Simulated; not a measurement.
Take HfO2 (space group Pca2_1, No. 29; a = 5.294 Å, b = 5.070 Å, c = 5.102 Å) as the base. Axes: x, y, z lie along a, b, c of the conventional cell.

(Cell as relaxed with PBE.)

Levels (PAW, earlier PAW set): PBE (420 eV, scalar-relativistic without spin-orbit coupling); r2SCAN (500 eV, no SOC).

Each level relaxes its own structure.

| base | PBE | r2SCAN |
|---|---|---|
| volume per atom | 11.41 Å³ | 11.13 Å³ |
| band gap | 4.39 eV | 4.97 eV |

Now apply this change: the cell is stretched by 4.83 % along z with no lateral relaxation; the atoms relax in the strained cell.

| quantity | PBE | r2SCAN |
|---|---|---|
| smallest direct gap | 4.33 eV | [?] |
| largest internal atomic displacement | 0.054 Å | [?] |

**Question.** What does r2SCAN give?

**Answer.** 
- smallest direct gap, r2SCAN: 4.86 eV
- largest internal atomic displacement, r2SCAN: 0.048 Å

PBE's smallest direct gap lies 0.53 eV below r2SCAN's; PBE's largest internal atomic displacement lies 0.006 Å above r2SCAN's. Neither level is exact; r2SCAN is the comparison here, not a measurement.

With Hf present, leaving out spin-orbit coupling can change the band edges. Whether these cells are dynamically stable was not tested. This is not the structure that HfO2 has at room temperature and ambient pressure.
